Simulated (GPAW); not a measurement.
Worked example: self-consistent single point of ScOF (P4/nmm, 6 atoms in the cell) in GPAW.

Method of the run: PBEsol, GPAW PAW datasets PBEsol (made by gpaw-setup) (plane waves; GPAW 25.7.0).

```
ScOF
1.0
    3.62752     0.00000     0.00000
    0.00000     3.62752     0.00000
    0.00000     0.00000     5.17220
Sc O F
2 2 2
Direct
  0.50000   0.00000   0.70585
  0.00000   0.50000   0.29415
  0.00000   0.00000   0.50000
  0.50000   0.50000   0.50000
  0.50000   0.50000   0.00000
  0.00000   0.00000   0.00000
```

Reference input (self-consistent single point, DFT LDA (Perdew-Wang 92), plane waves, GPAW PAW datasets LDA (gpaw-data 1.0.1)): mode = pw; ecut = 900 eV; xc = LDA; kpts = 7 7 5; mesh shift (steps) = 0 0 0; occupations.name = fermi-dirac; occupations.width = 0 eV; nbands = -8; convergence.density = 1e-05 e/electron; convergence.bands = -6; symmetry.symmorphic = false; symmetry.tolerance = 0.0005. This run's input differs from it in these lines:

```diff
@@ -17,3 +17,3 @@
 calc = GPAW(mode={'name': 'pw', 'ecut': 900},
-            xc='LDA',
+            xc='PBEsol',
             kpts=(7, 7, 5),
```

Its files differ too (potentials: GPAW PAW datasets PBEsol (made by gpaw-setup)).

Log, with long lists cut:

```
     iter     time        total  log10-change:
                         energy   eigst   dens
iter:   1 --:--:--   -52.399171   +0.87
iter:   2 --:--:--   -51.092211   +0.09  -1.04
iter:   3 --:--:--   -46.510156   +0.40  -1.08
iter:   4 --:--:--   -47.009710   -0.04  -1.44
iter:   5 --:--:--   -48.154783   +0.06  -1.45
   [... 2 lines left out ...]
iter:   8 --:--:--   -47.368361   -1.53  -1.90
iter:   9 --:--:--   -47.180987   -0.99  -1.85
iter:  10 --:--:--   -47.217865   -1.14  -2.41
iter:  11 --:--:--   -47.212956   -1.70  -2.32
iter:  12 --:--:--   -47.223615c  -1.72  -2.43
iter:  13 --:--:--   -47.219740c  -2.51  -2.45
   [... lines left out ...]
iter:  16 --:--:--   -47.205725   -2.27  -2.30
iter:  17 --:--:--   -47.205954   -2.38  -2.82
iter:  18 --:--:--   -47.206914c  -2.74  -3.34
iter:  19 --:--:--   -47.206991c  -3.34  -3.40
iter:  20 --:--:--   -47.206834c  -3.70  -3.42
iter:  21 --:--:--   -47.207277c  -3.53  -3.29
iter:  22 --:--:--   -47.206880c  -3.35  -3.26
   [... 6 lines left out ...]
iter:  29 --:--:--   -47.206728c  -6.18  -4.59
iter:  30 --:--:--   -47.206728c  -6.80  -4.64
iter:  31 --:--:--   -47.206727c  -6.94  -4.73
iter:  32 --:--:--   -47.206728c  -7.29  -4.87
iter:  33 --:--:--   -47.206727c  -7.48c -4.81
iter:  34 --:--:--   -47.206727c  -7.81c -5.07c
Converged after 34 iterations.

Dipole moment: (0.000000, 0.000000, 0.000000) |e|*Ang

Energy contributions relative to reference atoms: (reference = -51008.151417)

Kinetic:        +33.644137
Potential:      -40.415159
External:        +0.000000
XC:             -41.118851
Entropy (-ST):   +0.000000
Local:           +0.683146
SIC:             +0.000000
--------------------------
Free energy:    -47.206727
Extrapolated:   -47.206727

Showing only first 2 kpts
 Kpt  Band  Eigenvalues  Occupancy
  0    22      4.09159    2.00000
  0    23      4.09159    2.00000
  0    24      8.62880    0.00000
  0    25      8.93699    0.00000

  1    22      4.13002    2.00000
  1    23      4.13002    2.00000
  1    24      8.66711    0.00000
  1    25      8.92039    0.00000

Fermi level: 6.46166

Gap: 4.334 eV
Transition (v -> c):
   [... lines left out ...]
Direct gap: 4.490 eV
   [... lines left out ...]
  0 Sc    0.00000    0.00000   -0.09138
  1 Sc    0.00000    0.00000    0.09138
  2 O     0.00000    0.00000    0.00000
  3 O     0.00000    0.00000    0.00000
  4 F     0.00000    0.00000    0.00000
  5 F     0.00000    0.00000    0.00000

Stress tensor:
     0.044575     0.000000     0.000000
     0.000000     0.044575     0.000000
     0.000000     0.000000     0.043397
Stress (GPa, Voigt): [7.1417 7.1417 6.953  0.     0.     0.    ]
```

The run converged in 34 iterations. GPAW prints stress with tension positive. Against the reference run the largest force goes from 0.248 to 0.091 eV/Å and the gap on the mesh goes from 4.274 to 4.334 eV.

At such cutoffs GPAW's stress carries a finite-basis (Pulay) error, which enters relaxed cells too; its log prints stress with tension positive.

The starting cell comes from a database of computed structures (which also holds hypothetical and non-ambient phases and stackings), without a prior relaxation at this level.

Cost on one core of a shared machine: roughly 3 min.
